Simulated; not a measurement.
Strongest site found for several adsorbates on fcc Cu (111).

All values below come from PBE (plane waves to 420 eV, PAW).

Counted are starts at which the adsorbate stayed whole and on top. Thin slabs; no dispersion, zero-point or thermal terms; negative values mean more stable than the listed reference, so a positive one needn't mean that the free atom or fragment doesn't bind.

```json
[
 {"adsorbate, area an adsorbate": "CF2, 23 Å²", "reference": "CF4(g) − F2(g)", "bonded to": "2 Cu", "E_ads (eV)": "[?]", "shortest bond to the host (Å)": "[?]"},
 {"adsorbate, area an adsorbate": "Si, 23 Å²", "reference": "bulk silicon, per atom", "bonded to": "3 Cu", "E_ads (eV)": "0.70", "shortest bond to the host (Å)": "[?]"},
 {"adsorbate, area an adsorbate": "Cl, 51 Å²", "reference": "½ Cl2(g)", "bonded to": "3 Cu", "E_ads (eV)": "-1.76", "shortest bond to the host (Å)": "2.40"},
 {"adsorbate, area an adsorbate": "S, 51 Å²", "reference": "⅛ S8(g)", "bonded to": "3 Cu", "E_ads (eV)": "-1.23", "shortest bond to the host (Å)": "2.22"},
 {"adsorbate, area an adsorbate": "H, 51 Å²", "reference": "½ H2(g)", "bonded to": "3 Cu", "E_ads (eV)": "-0.16", "shortest bond to the host (Å)": "[?]"},
 {"adsorbate, area an adsorbate": "Sn, 51 Å²", "reference": "an atom of beta tin", "bonded to": "3 Cu", "E_ads (eV)": "-0.09", "shortest bond to the host (Å)": "2.61"},
 {"adsorbate, area an adsorbate": "F, 51 Å²", "reference": "½ F2(g)", "bonded to": "3 Cu", "E_ads (eV)": "-2.74", "shortest bond to the host (Å)": "2.10"},
 {"adsorbate, area an adsorbate": "I, 23 Å²", "reference": "½ I2(g)", "bonded to": "3 Cu", "E_ads (eV)": "[?]", "shortest bond to the host (Å)": "2.69"},
 {"adsorbate, area an adsorbate": "CO, 6 Å²", "reference": "CO(g)", "bonded to": "Cu", "E_ads (eV)": "0.23", "shortest bond to the host (Å)": "1.88"}
]
```

Problem. Some entries are withheld; supply them.

Solution. 
- CF2, 23 Å², E_ads (eV): 6.34
- CF2, 23 Å², shortest bond to the host (Å): 2.02
- Si, 23 Å², shortest bond to the host (Å): 2.30
- H, 51 Å², shortest bond to the host (Å): 1.75
- I, 23 Å², E_ads (eV): -1.49
